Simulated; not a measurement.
Start of a relaxation of hexagonal La2O3 (0 0 1) on silicon (1 1 1) (film strained to the substrate, faces as cut; the film ends in La on both sides, so it is La4O5, one O short of La2O3; periodic stack without vacuum), prepared with a machine-learned potential:

```yaml
crystal:
  lattice:
    - [3.86787, 0.00000, 0.00643]
    - [1.93394, 3.34968, -0.00364]
    - [-0.59905, -0.61424, 28.73177]
  atoms:
    - { symbol: Si, position: [0.13811, 0.92962, 0.07972] }
    - { symbol: Si, position: [0.80113, 0.59125, 0.05285] }
    - { symbol: Si, position: [0.50557, 0.28093, 0.18958] }
    - { symbol: Si, position: [0.16921, 0.94261, 0.16218] }
    - { symbol: Si, position: [0.85125, 0.63452, 0.29917] }
    - { symbol: Si, position: [0.51643, 0.29597, 0.27176] }
    - { symbol: Si, position: [0.18188, 0.99113, 0.40927] }
    - { symbol: Si, position: [0.84948, 0.65208, 0.38164] }
    - { symbol: Si, position: [0.47573, 0.35761, 0.51836] }
    - { symbol: Si, position: [0.14725, 0.01695, 0.49194] }
    - { symbol: La, position: [0.85643, 0.25041, 0.61722] }
    - { symbol: La, position: [0.17332, 0.61434, 0.73233] }
    - { symbol: O, position: [0.49831, 0.96186, 0.78670] }
    - { symbol: O, position: [0.83849, 0.27618, 0.70786] }
    - { symbol: O, position: [0.17901, 0.59363, 0.64044] }
    - { symbol: La, position: [0.84309, 0.30567, 0.84354] }
    - { symbol: La, position: [0.19030, 0.66311, 0.95818] }
    - { symbol: O, position: [0.85358, 0.32218, 0.93331] }
    - { symbol: O, position: [0.17659, 0.64365, 0.86604] }
```

Level of theory: PBE (plane waves to 420 eV, PAW). No spin–orbit coupling; the runs are not spin-polarised. Its k-point mesh 7×7×1, Fermi–Dirac width 0.05 eV.

Held fixed: cell quantities a, b, gamma; free forces relaxed under 0.04 eV/Å.

### Question
What does it relax into, and how much energy is released?

### Answer
The energy falls by 1.241 eV, and the end has space group P1.

```yaml
crystal:
  lattice:
    - [3.86764, -0.00085, 0.04281]
    - [1.93274, 3.34528, 0.18455]
    - [-0.32727, 0.84317, 27.88933]
  atoms:
    - { symbol: Si, position: [0.02147, 0.10597, 0.07369] }
    - { symbol: Si, position: [0.67787, 0.79320, 0.04302] }
    - { symbol: Si, position: [0.39231, 0.36276, 0.18701] }
    - { symbol: Si, position: [0.04943, 0.04831, 0.15882] }
    - { symbol: Si, position: [0.76182, 0.62271, 0.30060] }
    - { symbol: Si, position: [0.41893, 0.30827, 0.27224] }
    - { symbol: Si, position: [0.13211, 0.88248, 0.41393] }
    - { symbol: Si, position: [0.78921, 0.56800, 0.38585] }
    - { symbol: Si, position: [0.50600, 0.13620, 0.52978] }
    - { symbol: Si, position: [0.16201, 0.82370, 0.49909] }
    - { symbol: La, position: [0.86946, 0.41011, 0.61528] }
    - { symbol: La, position: [0.24062, 0.66819, 0.73023] }
    - { symbol: O, position: [0.59256, 0.96320, 0.78645] }
    - { symbol: O, position: [0.89906, 0.35105, 0.70540] }
    - { symbol: O, position: [0.21078, 0.72765, 0.64001] }
    - { symbol: La, position: [0.94476, 0.25875, 0.84266] }
    - { symbol: La, position: [0.31605, 0.51714, 0.95763] }
    - { symbol: O, position: [0.97447, 0.19998, 0.93283] }
    - { symbol: O, position: [0.28627, 0.57602, 0.86754] }
```
